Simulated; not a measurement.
Take BaTe in the rock salt structure (space group Fm-3m, No. 225; a = 6.941 Å) as the base. Axes: x, y, z lie along the cube axes.

All numbers come from PBEsol (PAW, spin-orbit coupling left out).

One thing is altered: the cell is scaled by 1.0050 in all directions, atoms relaxed at fixed cell.

Problem. Predict the stress tensor and what it implies for the stiffness.

Solution. Stress of the strained cell less that of the base (GPa, compression positive):
```
  -0.46    0.00    0.00
   0.00   -0.46    0.00
   0.00    0.00   -0.46
```

Then B = −ΔP/(ΔV/V₀) with ΔV/V₀ = 0.0151 gives secant stiffness values (nonlinear terms included at this strain): B ≈ 31 GPa.

Stability against distortions was not tested.
